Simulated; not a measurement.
Start of a relaxation of (Ni,Pt)Ge alloy cell NiPt3Ge4 (MnP type start), prepared with a machine-learned potential:

```yaml
crystal:
  lattice:
    - [-5.45817, 0.00465, -6.39857]
    - [5.45881, -0.00671, -6.39958]
    - [5.46588, -7.66035, -0.00172]
  atoms:
    - { symbol: Ge, position: [0.89455, 0.51953, 0.12520] }
    - { symbol: Ge, position: [0.64240, 0.78261, 0.62410] }
    - { symbol: Ge, position: [0.14716, 0.26883, 0.63148] }
    - { symbol: Ge, position: [0.39382, 0.02398, 0.12018] }
    - { symbol: Ge, position: [0.37051, 0.23250, 0.39108] }
    - { symbol: Ge, position: [0.10568, 0.47038, 0.87424] }
    - { symbol: Ge, position: [0.60382, 0.99319, 0.86507] }
    - { symbol: Ge, position: [0.84779, 0.74755, 0.36800] }
    - { symbol: Ge, position: [0.27802, 0.62739, 0.38317] }
    - { symbol: Ge, position: [0.00011, 0.92105, 0.86340] }
    - { symbol: Ge, position: [0.52724, 0.36561, 0.87479] }
    - { symbol: Ge, position: [0.76721, 0.13869, 0.37376] }
    - { symbol: Ge, position: [0.97639, 0.10776, 0.12045] }
    - { symbol: Ge, position: [0.72982, 0.33936, 0.63178] }
    - { symbol: Ge, position: [0.23358, 0.85250, 0.62579] }
    - { symbol: Ge, position: [0.47943, 0.60660, 0.12294] }
    - { symbol: Pt, position: [0.06590, 0.18815, 0.37731] }
    - { symbol: Pt, position: [0.81065, 0.43243, 0.87062] }
    - { symbol: Pt, position: [0.30955, 0.94322, 0.87559] }
    - { symbol: Pt, position: [0.56495, 0.68526, 0.37940] }
    - { symbol: Pt, position: [0.18611, 0.56394, 0.12226] }
    - { symbol: Pt, position: [0.93625, 0.81654, 0.62900] }
    - { symbol: Ni, position: [0.44427, 0.30430, 0.62803] }
    - { symbol: Ni, position: [0.68923, 0.06320, 0.12627] }
    - { symbol: Pt, position: [0.93190, 0.82054, 0.12139] }
    - { symbol: Ni, position: [0.68156, 0.06740, 0.62493] }
    - { symbol: Pt, position: [0.19203, 0.55665, 0.62553] }
    - { symbol: Pt, position: [0.44129, 0.30840, 0.12402] }
    - { symbol: Pt, position: [0.31058, 0.94472, 0.36709] }
    - { symbol: Ni, position: [0.06178, 0.18796, 0.87552] }
    - { symbol: Pt, position: [0.56265, 0.68852, 0.87428] }
    - { symbol: Pt, position: [0.81376, 0.43125, 0.38333] }
```

All values below come from PBE (plane waves to 420 eV, PAW). Scalar-relativistic, without spin–orbit coupling; the runs are not spin-polarised. Its k-point mesh 5×5×5, Fermi–Dirac width 0.05 eV.

Held fixed: nothing of the cell; free forces relaxed under 0.03 eV/Å.

Task: What does it relax into, and how much energy is released?

Result: The energy falls by 0.778 eV, and the end has space group P1.

```yaml
crystal:
  lattice:
    - [-5.42183, -0.01258, -6.72771]
    - [5.41479, -0.01016, -6.72224]
    - [5.41641, -7.23229, -0.01098]
  atoms:
    - { symbol: Ge, position: [0.92349, 0.48953, 0.11717] }
    - { symbol: Ge, position: [0.63944, 0.79514, 0.63010] }
    - { symbol: Ge, position: [0.11944, 0.29146, 0.63224] }
    - { symbol: Ge, position: [0.42196, 0.00082, 0.11182] }
    - { symbol: Ge, position: [0.34441, 0.25452, 0.39842] }
    - { symbol: Ge, position: [0.10485, 0.45369, 0.87337] }
    - { symbol: Ge, position: [0.60584, 0.98415, 0.86192] }
    - { symbol: Ge, position: [0.82526, 0.76365, 0.37749] }
    - { symbol: Ge, position: [0.28949, 0.62816, 0.37500] }
    - { symbol: Ge, position: [0.98845, 0.93613, 0.87337] }
    - { symbol: Ge, position: [0.50108, 0.40856, 0.88362] }
    - { symbol: Ge, position: [0.78465, 0.13075, 0.37261] }
    - { symbol: Ge, position: [0.96040, 0.10627, 0.12541] }
    - { symbol: Ge, position: [0.75822, 0.31347, 0.62323] }
    - { symbol: Ge, position: [0.26083, 0.82619, 0.61827] }
    - { symbol: Ge, position: [0.45859, 0.61915, 0.12488] }
    - { symbol: Pt, position: [0.08074, 0.17042, 0.40965] }
    - { symbol: Pt, position: [0.78448, 0.43211, 0.84011] }
    - { symbol: Pt, position: [0.28233, 0.95159, 0.83909] }
    - { symbol: Pt, position: [0.58048, 0.66524, 0.41387] }
    - { symbol: Pt, position: [0.17060, 0.58440, 0.08877] }
    - { symbol: Pt, position: [0.95793, 0.80755, 0.66116] }
    - { symbol: Ni, position: [0.48529, 0.31217, 0.65766] }
    - { symbol: Ni, position: [0.67299, 0.08018, 0.09178] }
    - { symbol: Pt, position: [0.93576, 0.79669, 0.15339] }
    - { symbol: Ni, position: [0.66759, 0.07864, 0.59306] }
    - { symbol: Pt, position: [0.17656, 0.56864, 0.59856] }
    - { symbol: Pt, position: [0.44489, 0.27588, 0.15924] }
    - { symbol: Pt, position: [0.30510, 0.97082, 0.33307] }
    - { symbol: Ni, position: [0.08326, 0.16874, 0.91322] }
    - { symbol: Pt, position: [0.58448, 0.67577, 0.90855] }
    - { symbol: Pt, position: [0.80113, 0.45951, 0.33990] }
```
